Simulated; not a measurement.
**wurtzite AlN: the defect Au on the Al site (Au_Al)**

The numbers are results of PBE, PAW (plane waves to 420 eV), not measurements. A supercell of 96 sites (3×2×2 repeats of a cell of 8 atoms) was used; the energies come from a 2×2×2 shifted sampling of its zone. Site at the start: the Al site. Energies of charged states are corrected for periodic images (point charge plus alignment at distant sites). Dielectric constants: PBE linear response of the host. Host gap at this level: 4.03 eV. Finite-size and sampling errors can reach tenths of an eV here. The semilocal functional narrows the gap, so deep levels can fall outside it. Spin–orbit coupling is left out, which matters for these heavy elements. Each state is the lowest found from its start.

Charges with a result: +1, 0, −1, −2. Others weren't obtained, and one of them could lie lower, also by skipping a charge.

```tsv
charge	moment (μB)	largest move off a lattice site (Å)	image correction with alignment (eV)	above the lowest spin state (eV)
+1	3.0	0.24	0.45	0.00
0	2.0	0.33	0.00	0.00
0	not spin-polarised	0.33	0.00	0.14
−1†	1.0	0.36	-0.03	0.00
−2	not spin-polarised	0.50	0.36	0.00
```

† Not settled in this cell, so no level is given: charge −1: a level filled in part.

Starting moments that weren't kept: charge +1 began with 1 μB and ended with 3.0.

Transition levels above the valence-band maximum: ε(+1/0) = 0.54 eV. With a charge missing or unsettled, these needn't be thermodynamic levels.

Flagged in the runs: a host whose relaxation on this sampling wasn't shown to rest, a strain field that reaches the edge of the cell.
